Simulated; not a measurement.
## Pressure series in Ca

The reference is Ca in the fcc (Cu type) structure (space group Fm-3m, No. 225; a = 5.527 Å).

Cell and atoms are relaxed at each pressure.

Computed with PBE, no SOC.

Notes on the quantities. enthalpy: H = E + PV relative to the base's energy.

```json
[
 {"case": "base", "lattice parameter a": "5.527 Å", "enthalpy": "–"},
 {"case": "pressure −2 GPa", "lattice parameter a": "5.804 Å", "enthalpy": "-0.56 eV/atom"},
 {"case": "pressure −1 GPa", "lattice parameter a": "5.645 Å", "enthalpy": "-0.27 eV/atom"},
 {"case": "pressure 0.3 GPa", "lattice parameter a": "5.495 Å", "enthalpy": "+0.08 eV/atom"},
 {"case": "pressure 0.7 GPa", "lattice parameter a": "5.457 Å", "enthalpy": "+0.18 eV/atom"},
 {"case": "pressure 1.5 GPa", "lattice parameter a": "5.386 Å", "enthalpy": "+0.38 eV/atom"},
 {"case": "pressure 3 GPa", "lattice parameter a": "5.276 Å", "enthalpy": "+0.73 eV/atom"},
 {"case": "pressure 5 GPa", "lattice parameter a": "5.153 Å", "enthalpy": "+1.18 eV/atom"},
 {"case": "pressure 7.5 GPa", "lattice parameter a": "5.031 Å", "enthalpy": "+1.69 eV/atom"},
 {"case": "pressure 10 GPa", "lattice parameter a": "4.933 Å", "enthalpy": "+2.17 eV/atom"}
]
```

Load acts through the strain it causes; cell and atoms are relaxed under it. No phonon test of stability was made. Competing high-pressure phases were not computed.
